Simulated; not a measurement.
A periodic model of liquid or glassy (it is in mid-quench) Si18O26C12H24: The frame is taken from the quench, at a set temperature of 1595 K (mean kinetic temperature of the ramp that ends there 1708 K), run with the CHGNet potential and a short-range wall. O atoms were pushed apart under 1.9 Å during the dynamics, to hinder bonds among them. The volume is set by the preparation, not predicted. It is a model cell: composition and starting density were chosen by hand, and all elements were melted together. Levels lie close to the Fermi energy in this frame, and no moments were tried. The stretch lasted under a few ps.

```yaml
crystal:
  lattice:
    - [10.64564, 0.00000, 0.00000]
    - [0.00000, 10.64564, 0.00000]
    - [0.00000, 0.00000, 10.64564]
  atoms:
    - { symbol: Si, position: [0.89872, 0.67630, 0.28540] }
    - { symbol: Si, position: [0.26059, 0.98344, 0.83489] }
    - { symbol: Si, position: [0.88682, 0.48424, 0.79410] }
    - { symbol: Si, position: [0.81278, 0.87803, 0.85057] }
    - { symbol: Si, position: [0.03332, 0.82361, 0.68973] }
    - { symbol: Si, position: [0.40043, 0.16298, 0.71746] }
    - { symbol: Si, position: [0.60102, 0.88811, 0.42014] }
    - { symbol: Si, position: [0.35117, 0.89264, 0.46346] }
    - { symbol: Si, position: [0.42860, 0.51340, 0.17333] }
    - { symbol: Si, position: [0.81847, 0.37551, 0.51024] }
    - { symbol: Si, position: [0.62679, 0.71750, 0.17722] }
    - { symbol: Si, position: [0.42103, 0.34631, 0.92163] }
    - { symbol: Si, position: [0.78750, 0.65900, 0.83622] }
    - { symbol: Si, position: [0.76178, 0.68959, 0.55787] }
    - { symbol: Si, position: [0.51998, 0.92743, 0.81420] }
    - { symbol: Si, position: [0.48785, 0.14086, 0.45833] }
    - { symbol: Si, position: [0.41910, 0.54691, 0.75739] }
    - { symbol: Si, position: [0.68199, 0.25468, 0.36114] }
    - { symbol: O, position: [0.36361, 0.29076, 0.78606] }
    - { symbol: O, position: [0.51988, 0.09852, 0.81137] }
    - { symbol: O, position: [0.61546, 0.85786, 0.26658] }
    - { symbol: O, position: [0.34265, 0.51187, 0.32615] }
    - { symbol: O, position: [0.53224, 0.62630, 0.82914] }
    - { symbol: O, position: [0.20859, 0.11766, 0.45880] }
    - { symbol: O, position: [0.96728, 0.96134, 0.19875] }
    - { symbol: O, position: [0.61418, 0.62787, 0.50503] }
    - { symbol: O, position: [0.71765, 0.84166, 0.50820] }
    - { symbol: O, position: [0.91224, 0.94029, 0.73582] }
    - { symbol: O, position: [0.71828, 0.25090, 0.19284] }
    - { symbol: O, position: [0.49852, 0.65675, 0.12523] }
    - { symbol: O, position: [0.76783, 0.38398, 0.88871] }
    - { symbol: O, position: [0.44596, 0.21472, 0.57783] }
    - { symbol: O, position: [0.24827, 0.71667, 0.29385] }
    - { symbol: O, position: [0.81129, 0.22454, 0.44222] }
    - { symbol: O, position: [0.61366, 0.04528, 0.46094] }
    - { symbol: O, position: [0.17068, 0.86039, 0.76019] }
    - { symbol: O, position: [0.68965, 0.41845, 0.40586] }
    - { symbol: O, position: [0.52719, 0.22700, 0.33871] }
    - { symbol: O, position: [0.66159, 0.91693, 0.82733] }
    - { symbol: O, position: [0.27296, 0.08558, 0.72189] }
    - { symbol: O, position: [0.38697, 0.91789, 0.88837] }
    - { symbol: O, position: [0.06376, 0.22203, 0.90241] }
    - { symbol: O, position: [0.80761, 0.40721, 0.66553] }
    - { symbol: O, position: [0.76059, 0.62978, 0.22010] }
    - { symbol: C, position: [0.78570, 0.25886, 0.08524] }
    - { symbol: C, position: [0.75949, 0.37850, 0.00594] }
    - { symbol: C, position: [0.90811, 0.20233, 0.06507] }
    - { symbol: C, position: [0.16587, 0.41107, 0.23943] }
    - { symbol: C, position: [0.95238, 0.86254, 0.15705] }
    - { symbol: C, position: [0.97853, 0.20101, 0.96857] }
    - { symbol: C, position: [0.31448, 0.07585, 0.44401] }
    - { symbol: C, position: [0.25285, 0.80785, 0.34894] }
    - { symbol: C, position: [0.27857, 0.65065, 0.73081] }
    - { symbol: C, position: [0.22782, 0.45503, 0.34005] }
    - { symbol: C, position: [0.20208, 0.41102, 0.11431] }
    - { symbol: C, position: [0.32410, 0.44592, 0.03590] }
    - { symbol: H, position: [0.71151, 0.63823, 0.95652] }
    - { symbol: H, position: [0.86934, 0.60151, 0.54867] }
    - { symbol: H, position: [0.55594, 0.67104, 0.92136] }
    - { symbol: H, position: [0.47376, 0.22826, 0.97076] }
    - { symbol: H, position: [0.29817, 0.51713, 0.97305] }
    - { symbol: H, position: [0.18893, 0.45530, 0.44699] }
    - { symbol: H, position: [0.68741, 0.43864, 0.05289] }
    - { symbol: H, position: [0.19298, 0.60627, 0.76470] }
    - { symbol: H, position: [0.11631, 0.42589, 0.05361] }
    - { symbol: H, position: [0.22327, 0.03828, 0.97444] }
    - { symbol: H, position: [0.51511, 0.45198, 0.89565] }
    - { symbol: H, position: [0.96515, 0.19845, 0.15288] }
    - { symbol: H, position: [0.27640, 0.63891, 0.62578] }
    - { symbol: H, position: [0.07515, 0.39439, 0.23321] }
    - { symbol: H, position: [0.02586, 0.63647, 0.24376] }
    - { symbol: H, position: [0.44737, 0.55389, 0.62153] }
    - { symbol: H, position: [0.32048, 0.73831, 0.73810] }
    - { symbol: H, position: [0.52699, 0.42154, 0.18524] }
    - { symbol: H, position: [0.48523, 0.82059, 0.48182] }
    - { symbol: H, position: [0.69289, 0.68843, 0.69932] }
    - { symbol: H, position: [0.93421, 0.44678, 0.46916] }
    - { symbol: H, position: [0.61202, 0.53096, 0.48571] }
    - { symbol: H, position: [0.68780, 0.81243, 0.10064] }
    - { symbol: H, position: [0.81105, 0.97492, 0.99933] }
```

Level of theory: PBE, scalar-relativistic without spin-orbit coupling (plane waves to 420 eV, PAW). Sampling: the zone centre alone; Fermi-Dirac width 0.1 eV; no spin polarisation. One k-point is coarse where levels lie close to the Fermi energy, as here: forces can move by some tenths of an eV/Å on a denser mesh.

Problem. What static pressure (without the ions' kinetic part) does the frame have on this sampling and cutoff?

Solution. -0.71 GPa

Problem. Which atoms bear the largest forces, and how large is the r.m.s. force component?

Solution. C46 (6.42 eV/Å along [-0.31, -0.55, 0.78]), Si18 (5.68 eV/Å along [0.17, 0.57, -0.80]), Si15 (5.44 eV/Å along [-0.55, 0.59, -0.60]), Si14 (5.14 eV/Å along [-0.89, 0.27, -0.36]), H70 (5.05 eV/Å along [-0.95, -0.21, 0.23]), Si11 (4.91 eV/Å along [0.82, 0.52, 0.24]), O39 (4.60 eV/Å along [0.95, -0.24, 0.20]), O33 (4.51 eV/Å along [-0.16, -0.76, -0.63]). The r.m.s. component is 1.70 eV/Å.
